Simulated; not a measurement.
## A computed series for GaSb: element substitutions

Start from GaSb in the zinc blende structure (space group F-43m, No. 216).

```yaml
crystal:
  lattice:
    - [0.00000, 3.10675, 3.10675]
    - [3.10675, 0.00000, 3.10675]
    - [3.10675, 3.10675, 0.00000]
  atoms:
    - { symbol: Sb, position: [0.75000, 0.75000, 0.75000] }
    - { symbol: Ga, position: [0.00000, 0.00000, 0.00000] }
```

Each row replaces one element on all its sites; cell and atoms are relaxed.

Computed with PBE (PAW, no spin-orbit coupling).

**Question.** Only one of these has a band gap. Which?
A) Sb → As
B) Sb → Mo
C) Ga → Zn

**Answer.** A, Sb → As. Computed: Sb → Mo: zero; Sb → As: 0.16 eV; Ga → Zn: zero

With Sb present, leaving out spin-orbit coupling can change the band edges. Stability against distortions was not tested. As relaxed here, GaMo and ZnSb are hypothetical phases, not in the database extracts checked. All final runs are without spin polarisation. An odd electron count without spin: GaMo and ZnSb. GaMo has a high density of states at the Fermi level and may be magnetic at this level. A zero or small gap of GaSb and GaAs can be the functional's error rather than a property of the material.
